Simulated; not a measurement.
## CaS: response to strain

Take CaS in the rock salt structure (space group Fm-3m, No. 225; a = 5.633 Å) as the base. Axes: x, y, z lie along the cube axes.

Strains are applied to the cell and any free atomic positions relax.

The values are results of Kohn–Sham DFT with the PBEsol functional, run with PAW and 420 eV plane waves, no SOC, not measurements.

Notes on the quantities. pressure: mean of the normal stresses, compression positive.

| change | band gap | pressure | gap character |
|---|---|---|---|
| base | 2.16 eV | 0.00 GPa | – |
| uniaxial strain ε_zz = −3.00 % | 2.04 eV | 2.15 GPa | indirect, Γ → M |
| uniaxial strain ε_zz = −2.50 % | 2.06 eV | 1.75 GPa | indirect, Γ → M |
| uniaxial strain ε_zz = −1.50 % | 2.10 eV | 0.99 GPa | indirect, Γ → M |
| uniaxial strain ε_zz = −0.50 % | 2.14 eV | 0.31 GPa | indirect, Γ → M |
| uniaxial strain ε_zz = +1.00 % | 2.18 eV | -0.59 GPa | indirect, Γ → X |
| uniaxial strain ε_zz = +1.50 % | 2.19 eV | -0.86 GPa | indirect, Γ → X |
| uniaxial strain ε_zz = +2.00 % | 2.20 eV | -1.12 GPa | indirect, Γ → X |
| uniaxial strain ε_zz = +2.50 % | 2.21 eV | -1.36 GPa | indirect, Γ → X |
| uniaxial strain ε_zz = +3.00 % | 2.22 eV | -1.59 GPa | indirect, Γ → X |

Whether these cells are dynamically stable was not tested. Labels are those of the standard path for the cell's own space group.
